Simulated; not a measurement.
W on the 1x1 (100) surface of monoclinic ZrO2 (cut with top plane 2 O), one in a 1x1 cell, started at the site 'over Zr at depth 1.1 Å'

Host crystal: monoclinic ZrO2, with a band gap (PBE, scalar-relativistic without spin-orbit coupling).

Calculation: PBE (plane waves to 420 eV, PAW).

Model: 25-atom slab, 9.4 Å thick at the start under the adsorbate (thin: gaps and levels are the slab's own), 4x4x1 mesh, Fermi-Dirac 0.01 eV, dipole correction, 12 atoms held, the rest relaxed; no symmetry held; spin-polarised, no spin-orbit, no U, no dispersion correction. The starting moment vanished. At the end it is bonded to 2 O + 3 Zr. In PBE it is, or lies within 0.03 eV of, the lowest of the starts that converged.

```json
{
  "energy of the end state, in which the adsorbate broke or entered a bond of the host, against an atom of bcc W": "4.08 eV",
  "gap of the slab on its k-mesh": "1.11 eV",
  "highest filled level below the top vacuum level": "4.44 eV",
  "change of the step from the bottom to the top vacuum level, against the clean slab": "-0.50 eV",
  "energy released by relaxation": "3.89 eV",
  "height of the binding atom over the mean of the host atoms within 0.3 Å of the top one": "0.220 Å",
  "magnetic moment of the cell": "0.00 μB",
  "largest move of a host atom": "1.37 Å",
  "caution": "the host itself rearranges in this cell, so the energy holds part of a reconstruction",
  "note": "in the relaxation the adsorbate left its starting site by 1.6 Å",
  "cost": "around 100 core-minutes (rough)"
}
```

A negative adsorption energy means that the adsorbate is more stable on the surface than in its reference.
